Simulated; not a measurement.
## C54 TiSi2 (0 0 1) on Si0.5Ge0.5, ordered in pairs of (001) planes (1 1 1), P on 2 of 4 substrate sites at each interface (film strained to the substrate, started from cuts of the bulks and a machine-learned relaxation; slabs Ge16P4Si20 and Si48Ti24, which can lie off the formulas)

A periodic stack without vacuum, C54 TiSi2 (0 0 1) on Si0.5Ge0.5, ordered in pairs of (001) planes (1 1 1), P on 2 of 4 substrate sites at each interface (film strained to the substrate, started from cuts of the bulks and a machine-learned relaxation; slabs Ge16P4Si20 and Si48Ti24, which can lie off the formulas): substrate slab Ge16P4Si20, film Si48Ti24, surface cells [[0, -1], [2, -1]] and [[0, -1], [3, 1]], film strained by -4.8 and -4.2 %, outermost planes GeSi/GeSi and SiTi/SiTi as cut, which need not be the usual terminations and can put a slab off its formula.

The start was prepared with a machine-learned potential, and the result is one local minimum, with the in-plane cell held and forces under 0.04 eV/Å; the film can end far from its bulk form.

These are PBE (plane waves to 420 eV, PAW) values and carry that method's errors. No spin–orbit coupling; the runs are not spin-polarised; PBE gaps are too small against experiment. Its k-point mesh 4×4×1, Fermi–Dirac width 0.05 eV.

| Item | Value |
|---|---|
| interface area | 54.4 Å² |
| period | 33.62 Å |
| heights between the nearest atoms of the two slabs at the two interfaces | 2.18 and 2.15 Å |
| Si–Si contacts across the interfaces within 1.22 times the sum of covalent radii | 4, mean 2.48 Å |
| Si–Ti contacts across the interfaces within 1.22 times the sum of covalent radii | 4, mean 2.79 Å |
| Ge–Ti contacts across the interfaces within 1.22 times the sum of covalent radii | 3, mean 3.20 Å |
| P–Ti contacts across the interfaces within 1.22 times the sum of covalent radii | 3, mean 2.57 Å |

```xyz
112
Lattice="7.9223 -0.0001 0.0033 3.9568 6.8628 0.0851 -2.2985 3.2741 33.6579" Properties=species:S:1:pos:R:3 pbc="T T T"
Ge     7.8199     0.8233     1.8036
Ge     5.8202     4.1893     2.0292
P      3.6738     3.1397     1.1484
P      9.6861     6.5254     1.3040
Ge     7.8660     5.4463     5.2099
Ge     1.9209     2.0022     5.1568
Ge    -0.0991     0.8251     4.3414
Ge     5.8102     4.2399     4.5176
Ge     3.9104     3.0742     8.4302
Ge     9.8455     6.5256     8.5390
Ge     7.8166     5.3754     7.7011
Ge     1.8723     1.9331     7.6221
Ge     3.9138     7.6328    11.7623
Ge     5.8868     4.2262    11.5833
Ge     3.8643     2.9884    10.9065
Ge     9.7875     6.4559    11.0231
P      7.9332     5.2323    14.8437
P      1.9894     1.9085    14.8504
Ge     3.8149     7.6313    14.2783
Ge     5.8494     4.2539    14.0250
Si     9.8145     4.3236     2.1175
Si     3.9095     0.8738     2.0065
Si     5.9683     6.5096     1.2861
Si     7.9073     3.2623     1.1695
Si     5.8709     1.9445     5.2630
Si     3.8697     5.4273     5.3354
Si     1.9636     4.3186     4.4716
Si     3.9317     0.9010     4.3864
Si     5.8435     6.5238     8.5263
Si     7.8253     3.0659     8.4584
Si     5.9025     1.9430     7.6366
Si     3.9110     5.3998     7.7168
Si     1.8766     4.1237    11.6784
Si     7.8097     7.5833    11.8748
Si     5.8991     6.5324    10.9025
Si     7.8625     3.0500    10.8342
Si     5.8302     2.0512    14.9756
Si     3.7937     5.2548    15.0071
Si     1.8890     4.1567    14.0419
Si     7.8710     7.5542    14.3105
Si    -0.3125     3.1070    23.7830
Si     3.6485     5.3925    23.8101
Si     7.6072     7.6813    23.8427
Si     5.0390     3.1049    23.7857
Si     1.0734     5.3942    23.8143
Si     5.0332     7.6841    23.8366
Si     3.0226     4.2876    17.2438
Si     7.0321     6.6032    17.3124
Si    -0.9173     2.0067    17.2164
Si     5.5909     4.3182    17.3591
Si     1.6806     6.6253    17.3460
Si     1.6442     2.1370    17.1568
Si     3.6618     3.1479    19.4340
Si     7.6074     5.4661    19.4597
Si     3.6376     7.7233    19.4784
Si     1.0614     3.1772    19.4314
Si     5.0299     5.4415    19.4641
Si     8.9877     7.7262    19.4805
Si     7.0190     4.2764    21.6289
Si     3.0534     6.5619    21.6610
Si     7.0113     8.8478    21.6653
Si     1.6663     4.2753    21.6328
Si     5.6241     6.5715    21.6438
Si     9.5781     8.8446    21.6949
Si    -0.2853     3.0084    32.5157
Si     3.6017     5.3124    32.4639
Si     7.5935     7.6122    32.4746
Si     5.0631     2.9548    32.4005
Si     1.0273     5.2292    32.5085
Si     5.0519     7.5283    32.6009
Si     3.0547     4.2242    25.9678
Si     7.0159     6.5119    25.9962
Si     3.0536     8.7999    26.0313
Si     5.6262     4.2248    25.9707
Si     1.6661     6.5053    25.9997
Si     5.6266     8.7990    26.0268
Si     3.6416     3.0519    28.1104
Si     7.6057     5.3363    28.1609
Si     3.6492     7.6350    28.1868
Si     1.0719     3.0527    28.1377
Si     5.0435     5.3495    28.1498
Si     1.0722     7.6209    28.1742
Si    -0.9219     4.1809    30.3399
Si     3.0589     6.4644    30.3580
Si     7.0028     8.7399    30.3721
Si     1.6769     4.1611    30.3155
Si     5.6219     6.4601    30.3912
Si     1.6682     8.7329    30.3646
Ti     2.3625     3.1048    23.7816
Ti     6.3209     5.3956    23.8104
Ti     2.3610     7.6800    23.8511
Ti     0.3447     4.3739    17.2096
Ti     4.3196     6.5874    17.2324
Ti     4.3462     2.0208    17.1639
Ti     6.3398     3.1385    19.4467
Ti     2.3669     5.4319    19.4761
Ti     6.2903     7.7616    19.4395
Ti     4.3409     4.2727    21.6294
Ti     8.3000     6.5627    21.6586
Ti     4.3354     8.8505    21.6817
Ti     2.3941     3.0013    32.5615
Ti     6.2885     5.2560    32.6408
Ti     2.3103     7.5440    32.6305
Ti     0.3800     4.2229    25.9693
Ti     4.3405     6.5131    25.9902
Ti     8.3017     8.7960    26.0237
Ti    -1.6012     3.0542    28.1297
Ti     2.3616     5.3413    28.1599
Ti     6.3168     7.6246    28.1864
Ti     4.3404     4.1657    30.2936
Ti     0.3870     6.4458    30.3418
Ti     4.3365     8.7481    30.4108
```
